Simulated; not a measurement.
Consider the following.

```
MgSe
1.0
    3.87530     0.00000     0.00000
    0.00000     3.87530     0.00000
    1.93765    -1.93765     2.76247
Mg Se
1 1
Cartesian
  0.00000   0.00000   0.00000
  1.93765   1.93765   0.00000
```

No spin polarisation.

All numbers come from PBE, no spin-orbit coupling. k-mesh 10×10×10 (Γ-centred); smearing 0.05 eV (Fermi–Dirac).

### Question
Estimate the electron mass.

### Answer
0.48 mₑ along k, 0.24 mₑ across (at X).

### Question
What is the computed gap character?

### Answer
Indirect, Γ → X.

### Question
What is the computed mean in-plane stress (compression positive)?

### Answer
+0.7 GPa.

The cells carry an imposed strain or load. Effective masses come from finite differences of ±0.01 Å⁻¹. Along k means along the line from Γ to the band edge. No phonon test of stability was made. The cell was made from MgSe in the rock salt structure (space group Fm-3m, No. 225) by this change: biaxial strain −0.50 %, plane normal [001], relaxed out of plane.
